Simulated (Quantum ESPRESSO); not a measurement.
A working Quantum ESPRESSO input for a (001) slab of Zn (cut from a parent of space group no. 194; 6 atoms in the cell) (DFT, PBE, plane waves, PSlibrary ultrasoft (PBE) pseudopotentials):

```fortran
&control
    calculation = 'scf',
    prefix = 'pwscf',
    outdir = './work',
    pseudo_dir = './',
    verbosity = 'high',
    tprnfor = .true.,
    tstress = .true.,
/
&system
    ibrav = 4,
    celldm(1) = 4.945859392,
    celldm(3) = 10.00402684846,
    nat = 6,
    ntyp = 1,
    ecutwfc = 50,
    ecutrho = 300,
    occupations = 'smearing',
    smearing = 'cold',
    degauss = 0.0073499,
/
&electrons
    conv_thr = 1.0d-10,
    mixing_beta = 0.3,
    mixing_mode = 'local-TF',
/
ATOMIC_SPECIES
Zn    65.3800  Zn.pbe-dn-rrkjus_psl.1.0.0.UPF
ATOMIC_POSITIONS bohr
Zn    0.000000000    2.855493251   13.228079688
Zn    2.472929696    1.427746626   17.832599321
Zn    0.000000000    2.855493251   22.437118954
Zn    2.472929696    1.427746626   27.041589108
Zn    0.000000000    2.855493251   31.645910827
Zn    2.472929696    1.427746626   36.250430460
K_POINTS automatic
8 8 1  0 0 0
```

The run converged in 35 iterations: free energy E − TS -12109.5382 eV; Fermi level (on the code's own zero) 4.71 eV; pressure averaged over the cell with its vacuum 0.01 GPa; largest force (vector length) 0.251 eV/Å. Each of these slips is then made, one at a time:

(1)
```diff
-    nat = 6,
+    nat = 5,
```

(2)
```diff
-8 8 1  0 0 0
+8 8 6  0 0 0
```

**Question.** Predict the outcome of each change.

**Answer.** 
(1) An atom count that does not match the list of atoms. The run converged in 21 iterations without an error; against the sound input the free energy goes up by 6.1 meV/atom and the largest force goes from 0.251 to 0.280 eV/Å. The full log also holds: “Warning: card ZN    2.472929696    1.427746626   36.250430460 ignored”.

(2) K-points along the vacuum direction. The run converged in 37 iterations, and against the sound input the free energy stays essentially unchanged (within 1 meV/atom) and the largest force stays at 0.251 eV/Å.

The starting cell comes from a database of computed structures (which also holds hypothetical and non-ambient phases and stackings), without a prior relaxation at this level. The slab is cut from that crystal, and its faces are unrelaxed. Its lattice was rescaled in the plane by a random factor within 2.5 % of one.

Left out of this page: 4 runs of the series outside the window shown, repeating another row's setting, or not comparable; 1 run of the series unsound by tests on forces, stress, charge or solver warnings.
